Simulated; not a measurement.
Band offsets of GaN less AlN at a (11-20) junction, both in the wurtzite type on the lattice of AlN, plain interfaces, from a 7/7 superlattice relaxed at PBE. Every level ran on that geometry; hybrids on coarser meshes.

Levels used, each named beside its values: PBE (plane waves to 420 eV, PAW); r2SCAN (plane waves to 500 eV, PAW); HSE06 (plane waves to 420 eV, PAW); HSE06 with spin-orbit coupling (plane waves to 420 eV, PAW). Geometries and values that name no level are of the first. Values not marked SOC have no spin–orbit coupling; PBE gaps are too small against experiment. Its k-point mesh 5×5×1, Fermi–Dirac width 0.01 eV. HSE06 ran on meshes of its own (4×4×6, 3×4×1, 3×4×5); its edges and gaps are taken over the mesh and over extra points off it, mostly where PBE has its edges.

```csv
level,valence offset (eV),conduction offset (eV),alignment
PBE,+0.75,-1.36,type I
r2SCAN,+0.80,-1.53,type I
"HSE06 edges, PBE line-up",…,…,…
HSE06,…,…,–
HSE06+SOC,…,…,…
```

### Question
Complete the blanks.

### Answer

- HSE06 edges, PBE line-up, valence offset (eV): +0.83
- HSE06 edges, PBE line-up, conduction offset (eV): -1.35
- HSE06 edges, PBE line-up, alignment: type I
- HSE06, valence offset (eV): +0.79
- HSE06, conduction offset (eV): -1.40
- HSE06+SOC, valence offset (eV): +0.79
- HSE06+SOC, conduction offset (eV): -1.39
- HSE06+SOC, alignment: type I

Against the last row, PBE's valence offset differs by -0.04 eV and its conduction offset by +0.03 eV (PBE less that row).
